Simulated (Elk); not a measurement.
# Input and output of a self-consistent single point for Hf (P1, 4 atoms in the cell) (Elk)

Method of the run: PBE, all-electron FP-LAPW, Elk's shipped species files, APW+lo basis with extra local orbitals in Elk 10.2.4.

The input file:

```
tasks
  0

xctype
  20

tforce
  .true.

rgkmax
  8.0

gmaxvr
  18.0

lmaxapw
  10

lmaxo
  8

nxlo
  2

lorbcnd
  .true.

lradstp
  2

nrmtscf
  2.0

rmtscf
  0.95

lmaxi
  4

stype
  3

swidth
  0.00183747

avec
    6.0134145213    0.0000000332    0.0000000000
   -3.0067072894    5.2077697224    0.0000000000
    0.0000000000    0.0000000000   19.3482028119

atoms
  1   : nspecies
  'Hf.in'   : spfname
  4   : natoms; atposl, bfcmt below
  0.0108580000  0.0023110000  -0.0074750000    0.0 0.0 0.0
  0.0008100000  0.0024220000  0.4974680000    0.0 0.0 0.0
  0.3377790000  0.6702200000  0.2543280000    0.0 0.0 0.0
  0.6505540000  0.3250470000  0.7556790000    0.0 0.0 0.0

ngridk
  7 7 2
```

Output, abridged:

```
│ Elk code version 10.2.4 │

All units are atomic (Hartree, Bohr, etc.)

│ Ground-state run starting from atomic densities │

Lattice vectors :
   6.013414521      0.3320000000E-07   0.000000000
  -3.006707289       5.207769722       0.000000000
   0.000000000       0.000000000       19.34820281

Unit cell volume      :    605.9175710
Brillouin zone volume :   0.4093794689

Muffin-tin inner radius fraction :   0.1000000000E-01

Nuclei treated as point charges

Species :    1 (Hf)
 parameters loaded from : Hf.in
 name : hafnium
 nuclear charge    :   -72.00000000
 electronic charge :    72.00000000
 atomic mass :    325367.3656
 muffin-tin radius :    2.660000000
 number of radial points in muffin-tin :   1399
 atomic positions (lattice), magnetic fields (Cartesian) :
   1 :   0.00000000  0.00000000  0.00000000    0.00000000  0.00000000  0.00000000
   2 :   0.98995200  0.00011100  0.50494300    0.00000000  0.00000000  0.00000000
   3 :   0.32692100  0.66790900  0.26180300    0.00000000  0.00000000  0.00000000
   4 :   0.63969600  0.32273600  0.76315400    0.00000000  0.00000000  0.00000000

Total number of atoms per unit cell :    4

Spin treatment :
 spin-unpolarised

Number of Bravais lattice symmetries :   24
Number of crystal symmetries         :    1
Crystal has no inversion symmetry
Complex Hermitian eigensolver will be used

k-point grid :      7     7     2
k-point offset :    0.000000000       0.000000000       0.000000000
k-point set is reduced with full crystal symmetry group
Total number of k-points :       98

Muffin-tin radius times maximum |G+k| :    8.000000000
 using average radius
Maximum |G+k| for APW functions       :    3.007518797
Maximum (1/2)|G+k|²                   :    4.522584657
Maximum |G| for potential and density :    18.00000000
 potential will be trimmed for |G| > 2 gkmax
Constant for pseudocharge density :   12
Radial integration step length :    2

G-vector grid sizes :     35    35   112
Number of G-vectors :    59667

Maximum angular momentum used for
 APW functions                      :   10
 outer part of muffin-tin           :    8
 inner part of muffin-tin           :    4

Total nuclear charge    :   -288.0000000
Total core charge       :    184.0000000
Total valence charge    :    104.0000000
Total excess charge     :    0.000000000
Total electronic charge :    288.0000000

Effective Wigner radius, rₛ :   0.7948969243

Number of empty states         :   16
Total number of valence states :   68
Total number of core states    :  184

Conduction state local-orbitals added automatically
Total number of local-orbitals :  512

Exchange-correlation functional :     20     0     0
 Perdew-Burke-Ernzerhof, Phys. Rev. Lett. 77, 3865 (1996)
 gradient requirement :    1
 generalised gradient approximation (GGA)

Smearing type :    3
 Fermi-Dirac
Smearing width :   0.1837470000E-02
Effective electronic temperature (K) :    580.2271348

Mixing type :    3
 Broyden mixing, J. Phys. A: Math. Gen. 17, L317 (1984)

Kohn-Sham potential initialised from atomic data
│ Self-consistent loop started │
│ Loop number : 1 │
 total energy                :     -60386.6437087
│ Loop number : 2 │
 total energy                :     -60387.4494571
RMS change in Kohn-Sham potential (target) :   0.1099539459     (  0.1000000000E-05)
Absolute change in total energy (target)   :   0.8057483721     (  0.1000000000E-03)
│ Loop number : 3 │
 total energy                :     -60387.8047032
RMS change in Kohn-Sham potential (target) :   0.1115293496     (  0.1000000000E-05)
Absolute change in total energy (target)   :   0.5566832418     (  0.1000000000E-03)
│ Loop number : 4 │
 total energy                :     -60388.1788396
RMS change in Kohn-Sham potential (target) :   0.1057805090     (  0.1000000000E-05)
Absolute change in total energy (target)   :   0.5133071330     (  0.1000000000E-03)
│ Loop number : 5 │
 total energy                :     -60388.2402820
RMS change in Kohn-Sham potential (target) :   0.1044510751     (  0.1000000000E-05)
Absolute change in total energy (target)   :   0.1897692588     (  0.1000000000E-03)
   [... lines left out ...]
Absolute change in total energy (target)   :   0.8830806255E-03 (  0.1000000000E-03)
│ Loop number : 22 │
 total energy                :     -60391.4560743
RMS change in Kohn-Sham potential (target) :   0.1899259571E-05 (  0.1000000000E-05)
Absolute change in total energy (target)   :   0.3016960109E-03 (  0.1000000000E-03)
│ Loop number : 23 │
 total energy                :     -60391.4561616
RMS change in Kohn-Sham potential (target) :   0.1799907431E-05 (  0.1000000000E-05)
Absolute change in total energy (target)   :   0.1194119250E-04 (  0.1000000000E-03)
│ Loop number : 24 │
 total energy                :     -60391.4560145
RMS change in Kohn-Sham potential (target) :   0.9648367829E-06 (  0.1000000000E-05)
Absolute change in total energy (target)   :   0.1441666682E-03 (  0.1000000000E-03)
│ Loop number : 25 │
 total energy                :     -60391.4560337
RMS change in Kohn-Sham potential (target) :   0.4719033760E-06 (  0.1000000000E-05)
Absolute change in total energy (target)   :   0.1681747381E-04 (  0.1000000000E-03)
Convergence targets achieved

│ Loop number : 26 │

Energies :
 Fermi                       :     0.359594155797
 sum of eigenvalues          :     -36922.9533528
 electron kinetic            :      67555.9731919
 core electron kinetic       :      65398.9202924
 Coulomb                     :     -126707.646967
 Coulomb potential           :     -102857.240193
 nuclear-nuclear             :     -4527.01347521
 electron-nuclear            :     -141504.026791
 Hartree                     :      19323.3932990
 Madelung                    :     -75279.0268707
 xc potential                :     -1621.68635160
 exchange                    :     -1222.47217971
 correlation                 :     -17.3091030299
 electron entropic           :    -0.102513173741E-02
 total energy                :     -60391.4560833

Density of states at Fermi energy :    83.51655454
 (states/Hartree/unit cell)

Estimated indirect band gap :   0.1907397641E-02
 from k-point     50 to k-point     83
Estimated direct band gap   :   0.4357590151E-02
 at k-point     13

Charges :
 core                        :    184.0000000
 valence                     :    104.0000000
 interstitial                :    7.747444886
 muffin-tins (core leakage)
  species :    1 (Hf)
   atom    1                 :    70.06834085     (  0.9706421622E-06)
   atom    2                 :    70.05107760     (  0.9695301415E-06)
   atom    3                 :    70.04824142     (  0.9693102498E-06)
   atom    4                 :    70.08489525     (  0.9717084168E-06)
 total in muffin-tins        :    280.2525551
 total calculated charge     :    287.9998669
 total charge                :    288.0000000
 error                       :   0.1330800436E-03

│ Self-consistent loop stopped │

Forces :
 species :    1 (Hf)
  atom :    1
   Hellmann-Feynman          :    -0.01988088   -0.00715786    0.09956430
   IBS                       :     0.01798206    0.00642353   -0.08888421
   total force               :    -0.00189882   -0.00073433    0.01068009
   total magnitude           :     0.01087240
  atom :    2
   Hellmann-Feynman          :    -0.00079122   -0.00211214    0.03441577
   IBS                       :     0.00046635    0.00183140   -0.03113154
   total force               :    -0.00032487   -0.00028075    0.00328424
   total magnitude           :     0.00331219
  atom :    3
   Hellmann-Feynman          :    -0.00435598   -0.00238617   -0.05510847
   IBS                       :     0.00438760    0.00228562    0.05018494
   total force               :     0.00003162   -0.00010055   -0.00492353
   total magnitude           :     0.00492466
  atom :    4
   Hellmann-Feynman          :     0.00657243    0.00340567   -0.08775707
   IBS                       :    -0.00438035   -0.00229005    0.07871627
   total force               :     0.00219208    0.00111563   -0.00904079
   total magnitude           :     0.00936941
```

The run converged in 26 iterations. The count includes the last loop, which Elk runs after its targets are met.

The starting cell was generated: these elements placed on a structure prototype, without a prior relaxation; it need not be a known phase or ordering of this composition. Its atoms were displaced at random from the sites of space group no. 194. Spin-orbit coupling is off. Values depend on the basis (sphere radii, cutoffs, local orbitals), which need not be converged. The log's line on a gap gives a spacing of levels on this mesh, which the program prints for metals too.

Cost on one core of a shared machine: roughly 20 min.
